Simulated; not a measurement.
**By hand: formation energy of the neutral P_B in BP (zinc blende, F-43m)**

This concerns the formation energy of the neutral P_B in BP (zinc blende, F-43m). Reaction: P (black phosphorus) + 32 BP (zinc blende) → cell A + B (R-3m).

A: a supercell of 64 sites of BP (zinc blende, F-43m) with P on a B site (4 P at 2.16 Å); spin state with PBE: run without spin.

Setting: static, neutral cells (PAW) whose structures rest at the PBE+D3(BJ) level. The program runs with its PAW set soft_1. Other levels take these structures. The lattices are those relaxed with PBE+D3(BJ), so at other levels the solids can be strained, which adds to the spread. Larger cells are relaxed from a start prepared with the learned potential CHGNet, on a coarser mesh till forces fall under 0.03 eV/Å, which some starts already meet. Space groups of crystals are read within 0.01 Å. Mesh and cell size may move defect energies by 0.1 eV or more. The value holds for the reservoirs listed; other chemical potentials shift it. Elemental B and black phosphorus can't both be in equilibrium with BP, since they would react to form it, so the value is a reaction energy and gives no equilibrium concentration. In P-rich equilibrium the chemical potential of B is lower, and the defect costs less. Cell A has symmetry P-43m within 0.02 Å and got no random move, so less symmetric positions, which may lie lower, weren't tried.

Total energies of the cells in eV, at zero smearing width. They compare only within one column; the weights balance every element.

```json
[
 {"cell": "A: BP:P_B", "atoms": "64", "weight": "+1", "r2SCAN+D4": "-29941.18950", "LDA": "-28625.16608"},
 {"cell": "B (R-3m)", "atoms": "12", "weight": "+1/12", "r2SCAN+D4": "-1879.72327", "LDA": "-1797.28212"},
 {"cell": "P (black phosphorus)", "atoms": "4", "weight": "−1/4", "r2SCAN+D4": "-3037.11396", "LDA": "-2903.82963"},
 {"cell": "BP (zinc blende)", "atoms": "64", "weight": "−1", "r2SCAN+D4": "-29342.59197", "LDA": "-28052.34642"}
]
```

r2SCAN+D4: (-29941.18950) + 1/12 × (-1879.72327) − 1/4 × (-3037.11396) − (-29342.59197) = 4.037 eV.

LDA: (-28625.16608) + 1/12 × (-1797.28212) − 1/4 × (-2903.82963) − (-28052.34642) = 3.364 eV.
